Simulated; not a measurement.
```
CELL_PARAMETERS angstrom
      3.89517     0.00000     0.00000
      0.00000     7.79034     0.00000
      0.00000     0.00000    32.60101
ATOMIC_POSITIONS crystal
  Zn 0.00000 0.00000 0.00453
  Al 0.00000 0.50000 0.99968
  P  0.50000 0.00000 0.04172
  P  0.50000 0.50000 0.04082
  Al 0.50000 0.24566 0.08354
  Al 0.50000 0.75434 0.08354
  P  0.00000 0.25214 0.12571
  P  0.00000 0.74786 0.12571
  Al 0.00000 0.00000 0.16742
  Al 0.00000 0.50000 0.16839
  P  0.50000 0.00000 0.20971
  P  0.50000 0.50000 0.21054
  Al 0.50000 0.24889 0.25232
  Al 0.50000 0.75111 0.25232
  P  0.00000 0.24866 0.29454
  P  0.00000 0.75134 0.29454
  Al 0.00000 0.00000 0.33726
  Al 0.00000 0.50000 0.33623
  P  0.50000 0.00000 0.37965
  P  0.50000 0.50000 0.37824
  Al 0.50000 0.25282 0.42115
  Al 0.50000 0.74718 0.42115
  P  0.00000 0.24890 0.46334
  P  0.00000 0.75110 0.46334
  Zn 0.00000 0.00000 0.50389
  Al 0.00000 0.50000 0.50155
  S  0.50000 0.00000 0.54715
  S  0.50000 0.50000 0.54524
  Zn 0.50000 0.24364 0.58769
  Zn 0.50000 0.75636 0.58769
  S  0.00000 0.25262 0.62885
  S  0.00000 0.74738 0.62885
  Zn 0.00000 0.00000 0.66939
  Zn 0.00000 0.50000 0.67064
  S  0.50000 0.00000 0.71065
  S  0.50000 0.50000 0.71174
  Zn 0.50000 0.24841 0.75235
  Zn 0.50000 0.75159 0.75235
  S  0.00000 0.24784 0.79352
  S  0.00000 0.75216 0.79352
  Zn 0.00000 0.00000 0.83556
  Zn 0.00000 0.50000 0.83377
  S  0.50000 0.00000 0.87712
  S  0.50000 0.50000 0.87460
  Zn 0.50000 0.25469 0.91707
  Zn 0.50000 0.74531 0.91707
  S  0.00000 0.25593 0.95823
  S  0.00000 0.74407 0.95823
```

Values marked by level come from PBE (plane waves to 420 eV, PAW); HSE06 (plane waves to 420 eV, PAW). Geometries and values that name no level are of the first. Spin–orbit coupling is left out; PBE gaps are too small against experiment. Its k-point mesh 6×3×1, Fermi–Dirac width 0.01 eV. HSE06 ran on meshes of its own (5×5×4); its edges and gaps are taken over the mesh and over extra points off it, mostly where PBE has its edges.

### Question
This cell holds two materials in layers. Name them, and give its gap and band alignment.

### Answer
A (001) superlattice of 6 double layers of AlP and 6 of ZnS (both in the zinc blende type), in-plane lattice that of AlP; at each interface one plane holds the two cations half and half, in a 1x2 pattern; the cell holds Zn12Al12P12S12. Offsets are the edge of ZnS less that of AlP.
- strain of bulk ZnS held on this lattice, in plane and along the normal = +1.19 %, then -1.39 %
- PBE gap of the superlattice over the mesh and listed points off it = 1.24 eV
- valence offset, ZnS less AlP (PBE) = -0.84 eV
- conduction offset, ZnS less AlP (PBE) = -0.55 eV
- alignment (PBE) = type II (staggered)
- valence offset, ZnS less AlP (HSE06 edges on the PBE line-up) = -1.08 eV
- conduction offset, ZnS less AlP (HSE06 edges on the PBE line-up) = -0.28 eV
- alignment (HSE06 edges on the PBE line-up) = type II (staggered)
